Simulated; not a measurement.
Start from SnO (space group P4/nmm, No. 129; a = 3.769 Å, c = 4.557 Å; layered, stacked along the Cartesian z axis; relaxed with 0.1 eV smearing).

The values are results of PBEsol-D3(BJ) (PAW; 420 eV plane waves; scalar-relativistic without spin-orbit coupling), not measurements.

Base values:

- Pressure: 0.0 GPa

Now apply this change: the cell is scaled by 0.9823 in all directions, atoms relaxed at fixed cell.

Task: How does this affect the energy relative to the base?

Result: The energy rises by 8.8 meV/atom.

Task: Predict the new pressure.

Result: The pressure (mean of the normal stresses, compression positive) goes from zero to 3.6 GPa.

Task: What happens to the largest internal atomic displacement?

Result: The largest internal atomic displacement is 0.037 Å.

The cells carry an imposed strain or load. Stability against distortions was not tested. The final runs are not spin-polarised.
